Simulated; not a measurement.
The parent structure is GaSe in the beta-GaS type structure (space group P6_3/mmc, No. 194; a = 3.754 Å, c = 16.118 Å; layered, stacked along the Cartesian z axis). Axes: x lies along a and z along c of the hexagonal cell.

Method: r2SCAN+rVV10 (PAW; 500 eV plane waves; no spin-orbit coupling).

One thing is altered: uniaxial strain ε_xx = −5.60 %, all other strain components held at zero; the atoms relax in the strained cell.

Question: Estimate the effect on the largest internal atomic displacement.

Answer: The largest internal atomic displacement is 0.069 Å.

Question: What happens to the energy relative to the base?

Answer: The energy rises by 28 meV/atom.

Whether these cells are dynamically stable was not tested.
